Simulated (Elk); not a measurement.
Several settings converged on CoGa (P4mm, 2 atoms in the cell)

```
CoGa
1.0
    2.88864     0.00000     0.00000
    0.00000     2.88864     0.00000
    0.00000     0.00000     2.88864
Ga Co
1 1
Direct
  0.50000   0.50000   0.51731
  0.00000   0.00000   0.00000
```

Base method: PBE, all-electron FP-LAPW, Elk's shipped species files, default APW+lo basis (Elk 10.2.4).

Base settings: xctype = 20; swidth = 0.00367493 Ha; ngridk = 5 5 5; rmtscf = 0.91; maxscl = 100.

**The k-point mesh**

The second cell is the first with its lattice scaled by 0.98.

Only quantities that move along the ladder and can be compared are tabulated.

| ngridk | free energy less the last step's (meV/atom) | energy of the compressed cell less the first (meV/atom) |
|---|---|---|
| 2 2 2 | -31.43 | 44.26 |
| 4 4 4 | 33.90 | 14.03 |
| 5 5 5 | 2.42 | 0.41 |
| 7 7 7 | -1.67 | 29.95 |
| 9 9 9 | 0.22 | 19.70 |
| 11 11 11 | -2.13 | 22.37 |
| 12 12 12 | -1.06 | 22.26 |
| 15 15 15 | 0.00 | 20.84 |

Coarsest ngridk that holds the free energy within 5 meV/atom of the last step, with all finer ones: 5 5 5; the step before is off by 34 meV/atom.

Coarsest ngridk that holds the energy of the compressed cell less the first within 2 meV/atom: not settled: the last two steps still differ by 1.4 meV/atom, over half the tolerance, so the ladder does not show it.

**The k-point mesh at a smearing width of 0.05 eV**

In this ladder: swidth = 0.00183747 Ha.

Only quantities that move along the ladder and can be compared are tabulated.

```tsv
ngridk	free energy less the last step's (meV/atom)
4 4 4	36.58
5 5 5	0.90
6 6 6	-6.01
7 7 7	0.13
9 9 9	0.38
10 10 10	-1.25
15 15 15	0.00
```

Coarsest ngridk that holds the free energy within 5 meV/atom of the last step, with all finer ones: 7 7 7; the step before is off by 6.0 meV/atom.

**The width of Gaussian smearing**

In this ladder: ngridk = 8 8 8; stype = 0.

Narrow widths need finer meshes than wide ones, so the last steps can hold mesh noise.

Only quantities that move along the ladder and can be compared are tabulated; pressure and forces are left out, as mesh noise rules them at narrow widths.

```tsv
swidth	total energy (no entropy term) less the last step's (meV/atom)
0.0367493 Ha	209.76
0.0183747 Ha	35.92
0.0110248 Ha	9.51
0.00367493 Ha	0.00
```

Widest swidth that holds the total energy (no entropy term) within 5 meV/atom: not settled: the last two steps still differ by 9.5 meV/atom, over half the tolerance, so the ladder does not show it.

On the base run: the starting cell has typed, rounded lattice constants, without a prior relaxation at this level. Its lattice was rescaled by up to half a per cent. One atom was moved a little off its site on purpose. Spin polarisation is off. Values depend on the basis (sphere radii, cutoffs, local orbitals), which need not be converged. Without a gap this mesh is coarse (it stands for a supercell whose shortest vector is 14 Å).

Left out of this page: 2 runs of the series outside the window shown, repeating another row's setting, or not comparable.
